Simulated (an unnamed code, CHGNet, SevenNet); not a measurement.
K₂PtC₂ (P-3m1, No. 164; start mp-976876): properties by level of theory

```csv
level (code),lattice parameter a (Å),lattice parameter c (Å)
CHGNet 0.3.0 (CHGNet),?,5.240
SevenNet-0 (SevenNet),?,5.237
SevenNet-l3i5 (SevenNet),5.214,5.239
PBEsol (unnamed code),5.099,5.189
```

Some entries are withheld; supply them.


- CHGNet 0.3.0 (CHGNet), lattice parameter a (Å): 5.159
- SevenNet-0 (SevenNet), lattice parameter a (Å): 5.204

Caveats: the relaxation could not lower the start's symmetry, so the cell can be a saddle point above a distorted one (CHGNet 0.3.0, SevenNet-0, SevenNet-l3i5, PBEsol). The unnamed code's density-functional and Hartree–Fock values are scalar-relativistic unless marked +SOC, with PAW data made under PBE.

Static lattice: no zero-point or thermal effects.

A start named mp-… is a Materials Project structure, which can be a computed phase never made.

The unnamed code is a quantum-chemistry and plane-wave program.
